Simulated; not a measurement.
Start of a relaxation of Li(Nb,Ta)O3 alloy cell Li4Nb3TaO12 (LiNbO3 type start), prepared with a machine-learned potential:

```yaml
crystal:
  lattice:
    - [2.61170, -4.52376, -0.00011]
    - [2.61173, 1.50805, 4.70134]
    - [-5.22376, -3.01593, 4.70145]
  atoms:
    - { symbol: Li, position: [0.99943, 0.43526, 0.71921] }
    - { symbol: Li, position: [0.50073, 0.93793, 0.21758] }
    - { symbol: Li, position: [0.00135, 0.43946, 0.21788] }
    - { symbol: Li, position: [0.49858, 0.93828, 0.72092] }
    - { symbol: Ta, position: [0.00025, 0.00610, 0.00332] }
    - { symbol: Nb, position: [0.49969, 0.50126, 0.50041] }
    - { symbol: Nb, position: [0.00110, 0.00135, 0.50255] }
    - { symbol: Nb, position: [0.49919, 0.50514, 0.00062] }
    - { symbol: O, position: [0.69416, 0.22636, 0.58475] }
    - { symbol: O, position: [0.19878, 0.72997, 0.08425] }
    - { symbol: O, position: [0.17910, 0.35239, 0.46153] }
    - { symbol: O, position: [0.68332, 0.84854, 0.96324] }
    - { symbol: O, position: [0.12056, 0.04867, 0.76607] }
    - { symbol: O, position: [0.62361, 0.54509, 0.26559] }
    - { symbol: O, position: [0.80565, 0.72634, 0.58502] }
    - { symbol: O, position: [0.29863, 0.22926, 0.08313] }
    - { symbol: O, position: [0.32111, 0.85243, 0.46229] }
    - { symbol: O, position: [0.81720, 0.34551, 0.96350] }
    - { symbol: O, position: [0.88041, 0.04495, 0.26415] }
    - { symbol: O, position: [0.37715, 0.54892, 0.76559] }
```

Computed with PBE (plane waves to 420 eV, PAW). No spin–orbit coupling; the runs are not spin-polarised. Its k-point mesh 4×4×3, Fermi–Dirac width 0.01 eV.

Held fixed: nothing of the cell; free forces relaxed under 0.03 eV/Å.

### Question
What does it relax into, and how much energy is released?

### Answer
The energy falls by 0.079 eV, and the end has space group P1.

```yaml
crystal:
  lattice:
    - [2.59535, -4.49537, -0.00012]
    - [2.59548, 1.49866, 4.66507]
    - [-5.19035, -2.99659, 4.66449]
  atoms:
    - { symbol: Li, position: [0.99996, 0.43671, 0.71823] }
    - { symbol: Li, position: [0.50008, 0.93771, 0.21906] }
    - { symbol: Li, position: [0.00124, 0.44323, 0.22046] }
    - { symbol: Li, position: [0.49887, 0.93932, 0.72065] }
    - { symbol: Ta, position: [0.99996, 0.00691, 0.00360] }
    - { symbol: Nb, position: [0.50003, 0.49992, 0.49993] }
    - { symbol: Nb, position: [0.00136, 0.99970, 0.50305] }
    - { symbol: Nb, position: [0.49873, 0.50586, 0.99975] }
    - { symbol: O, position: [0.69369, 0.22648, 0.58462] }
    - { symbol: O, position: [0.19652, 0.72800, 0.08479] }
    - { symbol: O, position: [0.18103, 0.35181, 0.46061] }
    - { symbol: O, position: [0.68165, 0.84972, 0.96181] }
    - { symbol: O, position: [0.12220, 0.04700, 0.76556] }
    - { symbol: O, position: [0.62476, 0.54488, 0.26657] }
    - { symbol: O, position: [0.80597, 0.72634, 0.58458] }
    - { symbol: O, position: [0.30342, 0.22837, 0.08363] }
    - { symbol: O, position: [0.31907, 0.85121, 0.46120] }
    - { symbol: O, position: [0.81703, 0.34906, 0.96149] }
    - { symbol: O, position: [0.87806, 0.04475, 0.26607] }
    - { symbol: O, position: [0.37637, 0.54622, 0.76594] }
```
